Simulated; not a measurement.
# Si (diamond structure), cut as sphere centred on an atom, 29 atoms under the ending, 1.04 nm across, dimers on {100} faces, Cl-ended

The numbers are results of PBE (plane waves to 420 eV, PAW), not measurements.

k-points: zone centre alone; occupations: Fermi-Dirac, 0.020 eV; spin polarisation not allowed. No spin-orbit coupling.

 The relaxation kept the symmetry of its start, so a lower minimum of less symmetry isn't excluded.

Levels round the gap, from the highest filled one. The participation number counts the atoms that a level spreads over, the last column its weight on the outer atoms and the ending.

| level | E (eV) | participation number | weight |
|---|---|---|---|
| filled, level 135 | ___ | 48 | 0.87 |
| filled, level 136 | -0.77 | 48 | 0.87 |
| filled, level 137 | -0.55 | 44 | 0.99 |
| filled, level 138 | -0.40 | 39 | 0.93 |
| filled, level 139 | -0.40 | 39 | 0.93 |
| filled, level 140 | 0.00 | 36 | 0.80 |
| filled, level 141 | 0.00 | 36 | 0.80 |
| filled, level 142 | 0.00 | 36 | 0.80 |
| empty, level 143 | ___ | 40 | 0.79 |
| empty, level 144 | 1.95 | 40 | 0.85 |
| empty, level 145 | 1.95 | 40 | 0.85 |
| empty, level 146 | 1.95 | 40 | 0.85 |
| empty, level 147 | 2.54 | 43 | 0.80 |
| empty, level 148 | 2.54 | 43 | 0.80 |
| empty, level 149 | 2.54 | 43 | 0.92 |
| empty, level 150 | ___ | 43 | 0.92 |

Q: Fill in the missing entries.

A: 
- empty, level 143, E (eV): 1.54
- empty, level 150, E (eV): 2.54
- filled, level 135, E (eV): -0.77
